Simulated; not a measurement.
LiH (rock salt), cut as (110) film, 6 layers, bare; geometry relaxed with PBE. The relaxation kept the symmetry of its start, so a lower minimum of less symmetry isn't excluded. The in-plane lattice is held at the bulk value. The smallest surface cell admits no reconstruction. With PBE the gap on the k-mesh of the run is 3.23 eV. k-points: Γ-centred 7×9×1 mesh; occupations: Fermi-Dirac, 0.020 eV; spin polarisation not allowed. Scalar-relativistic, no spin-orbit coupling.

Problem. What gap does HSE06 give on the same geometry and mesh?

Solution. 4.22 eV, wider by 0.99 eV. The lowest empty level lies near the vacuum level and may be a loosely bound state.
